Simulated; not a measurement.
Band offset of ZnS/ZnSe (001) on ZnSe by the potential line-up, from a (001) superlattice of 6 double layers of ZnS and 6 of ZnSe (both in the zinc blende type), in-plane lattice that of ZnSe strained by +3 %; the cell holds Zn12S6Se6. Offsets are the edge of ZnSe less that of ZnS.

Methods: PBE (plane waves to 420 eV, PAW); r2SCAN (plane waves to 500 eV, PAW); HSE06 (plane waves to 420 eV, PAW); HSE06 with spin-orbit coupling (plane waves to 420 eV, PAW). Geometries and values that name no level are of the first. Values not marked SOC have no spin–orbit coupling; PBE gaps are too small against experiment. Its k-point mesh 6×6×1, Fermi–Dirac width 0.01 eV. HSE06 ran on meshes of its own (4×4×1, 5×5×4, 4×4×3); its edges and gaps are taken over the mesh and over extra points off it, mostly where PBE has its edges.

```csv
quantity (eV),ZnS,ZnSe
valence edge over the bulk's mean potential (HSE06),1.279,0.684
conduction edge over the same (HSE06),3.839,2.678
```

In the superlattice the mean electrostatic potential energy in ZnSe lies +0.910 eV against that in ZnS (PBE).

Work out the offsets and the type of alignment.

Valence: 0.684 − (1.279) + (+0.910) = +0.32 eV. Conduction: 2.678 − (3.839) + (+0.910) = -0.25 eV. The junction is type I (straddling).
